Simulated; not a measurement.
```xyz
24
Lattice="-0.0004 5.5087 5.5086 5.5083 0.0000 5.5082 5.5082 5.5082 0.0000" Properties=species:S:1:pos:R:3 pbc="T T T"
Ca     0.0072    -0.0106    -0.0062
Ca     2.7615     2.7436    -0.0062
Ca     2.7615    -0.0109     2.7480
Cd     5.5156     2.7433     2.7478
Ca     0.0073     2.7437     2.7481
Ca     2.7614     5.4979     2.7479
Ca     2.7614     2.7435     5.5020
Ca     5.5157     5.4977     5.5022
F      1.3871     1.3636     1.3681
F      4.1373     4.1218     1.3698
F      4.1374     1.3654     4.1261
F      6.8938     4.1217     4.1263
F      1.3866     4.1233     4.1280
F      4.1358     6.8724     4.1279
F      4.1357     4.1234     6.8768
F      6.8939     6.8734     6.8779
F      4.1400     4.1192     4.1236
F      6.8929     6.8745     4.1251
F      6.8928     4.1206     6.8791
F      9.6466     6.8746     6.8790
F      4.1401     6.8766     6.8811
F      6.8907     9.6272     6.8811
F      6.8908     6.8764     9.6317
F      9.6461     9.6294     9.6338
```

All values below come from PBE (plane waves to 420 eV, PAW). Spin–orbit coupling is left out; PBE gaps are too small against experiment. Its k-point mesh 4×4×4, Fermi–Dirac width 0.01 eV.

### Question
Give the composition and order of this alloy cell, and its volume, bond lengths and gap.

### Answer
A 24-atom cell of (Ca,Cd)F2 started in the fluorite structure, site fractions Ca 0.875, Cd 0.125, short-range order -0.14 among the nearest mixed sites of the first mixed sublattice (0 is random, a negative value favours unlike neighbours), an ordered arrangement with one Cd per cell, whose ideal space group is Fm-3m. The relaxation, started without symmetry, leaves tiny shifts of the F atoms, with which the cell is found as F-43m.
```
Quantity                                                                                         Value
--------------------------------------------------------  --------------------------------------------
volume per atom                                                                               13.93 Å³
Ca–F bonds (within 1.22 times the sum of covalent radii)  2.385 Å on average, from 2.384 to 2.390 (56)
Cd–F bonds (within 1.22 times the sum of covalent radii)   2.385 Å on average, from 2.382 to 2.388 (8)
PBE gap over the mesh and listed points off it                                                 5.71 eV
```
